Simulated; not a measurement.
Band offset of AlAs/InP (110) on AlAs by the potential line-up, from a (110) superlattice of 7 layers of AlAs and 7 of InP (both in the zinc blende type), in-plane lattice that of AlAs; the cell holds Al7As7In7P7. Offsets are the edge of InP less that of AlAs.

Values marked by level come from PBE (plane waves to 420 eV, PAW); HSE06 (plane waves to 420 eV, PAW). Geometries and values that name no level are of the first. Scalar-relativistic, without spin–orbit coupling; PBE gaps are too small against experiment. Its k-point mesh 6×4×1, Fermi–Dirac width 0.01 eV. HSE06 ran on meshes of its own (5×4×5); its edges and gaps are taken over the mesh and over extra points off it, mostly where PBE has its edges.

| quantity (eV) | AlAs | InP |
|---|---|---|
| valence edge over the bulk's mean potential (HSE06) | 0.611 | 3.427 |
| conduction edge over the same (HSE06) | 2.743 | 4.637 |

In the superlattice the mean electrostatic potential energy in InP lies -2.438 eV against that in AlAs (PBE).

### Question
Work out the offsets and the type of alignment.

### Answer
Valence: 3.427 − (0.611) + (-2.438) = +0.38 eV. Conduction: 4.637 − (2.743) + (-2.438) = -0.54 eV. The junction is type I (straddling).
